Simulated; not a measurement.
The parent structure is a 16-atom supercell of Sn in the diamond structure (space group Fd-3m, No. 227; a = 6.6554 Å) at its relaxed geometry.

Calculations: PBE (PAW; 420 eV plane waves; without spin-orbit coupling).

One neutral defect a cell, atoms relaxed at fixed cell.

One change was made to it. Results:

```tsv
quantity	base	after
pressure	0.0 GPa	0.6 GPa
largest displacement of a host atom from its site in the perfect cell	–	0.06 Å
```

### Question
Which change produced these results?
A. H interstitial (started 2.88 Å from the nearest host atom), symmetric start
B. Sb on a Sn site
C. Sn vacancy, symmetric start
D. Cd on a Sn site
E. Ge on a Sn site

### Answer
B, Sb on a Sn site. For comparison, the pressure in the other runs: Sn vacancy, symmetric start gives -0.9 GPa; H interstitial (started 2.88 Å from the nearest host atom), symmetric start gives -0.1 GPa; Cd on a Sn site gives -0.2 GPa; Ge on a Sn site gives -0.8 GPa.

The cell is small, so the values are those of an ordered compound at a high defect concentration; dilute-limit values will differ. Defects with a symmetric start kept the site's symmetry and may sit on a saddle; the others started slightly shaken. All final runs are without spin polarisation.
